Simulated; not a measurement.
Consider a 16-atom supercell of Be in the hcp (Mg type) structure (space group P6_3/mmc, No. 194; a = 2.265 Å, c = 3.561 Å) at its relaxed geometry.

All numbers come from plane-wave PAW DFT at the PBE level (unnamed code 420 eV), scalar-relativistic without spin-orbit coupling.

For the base:

Mean distance from the defect site to its nearest host atoms: 221 pm
Pressure: 0.0 GPa

It is then changed as follows: one Be atom is removed, atoms relaxed at fixed cell, starting from a slightly rattled geometry.

Estimate the effect on the mean distance from the defect site to its nearest host atoms.

The mean distance from the defect site to its nearest host atoms decreases by 1 pm (221 pm → 220 pm).

Estimate the effect on the largest displacement of a host atom from its site in the perfect cell.

The largest displacement of a host atom from its site in the perfect cell amounts to 0.04 Å.

Estimate the effect on the pressure.

The pressure goes from zero to -1.6 GPa.

In so small a cell the defect repeats every few ångströms: this is an ordered compound, not a dilute defect. The defect cell is not spin-polarised.
